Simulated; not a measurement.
I on the 1x1 (0001) surface of hcp Ti, one in a 1x1 cell, energies for each (7.5 Å²). Energies are against ½ I2(g), without zero-point or thermal terms; each row is named by its start.

Calculation: PBE (plane waves to 420 eV, PAW).

Set-up: 5 atoms, 6.8 Å thick at the start under the adsorbate (thin: gaps and levels are the slab's own); mesh 12x12x1; 0.1 eV smearing; dipole correction on; 2 atoms held, the rest relaxed; each run with such symmetry as its start has; no spin, no spin-orbit, no U, no dispersion correction.

A negative adsorption energy means that the adsorbate is more stable on the surface than in its reference. In this cell the I atoms sit only 2.9 Å from each other, far closer than large iodine atoms would pack, so the energies include strong I-I repulsion and don't show how a lone I atom binds to Ti. Starts that drift may end in the same place. Heights count from the host atoms within 0.3 Å of the top one.

| starting site | E_ads (eV) | height (Å) | nearest host atom (Å) | bonded to | Δ work function (eV) | lateral drift (Å) |
|---|---|---|---|---|---|---|
| top Ti | 0.68 | 2.91 | Ti 2.91 | Ti | -1.00 | 0.0 |
| hollow Ti-Ti-Ti | 0.33 | 2.21 | Ti 2.79 | 3 Ti | -1.92 | 0.0 |
| hollow Ti-Ti-Ti over Ti at depth 2.2 Å | 0.34 | 2.24 | Ti 2.81 | 3 Ti | -1.86 | 0.0 |
| bridge Ti-Ti (span 2.9 Å) | 0.34 | 2.24 | Ti 2.81 | 3 Ti | -1.86 | 0.8 |
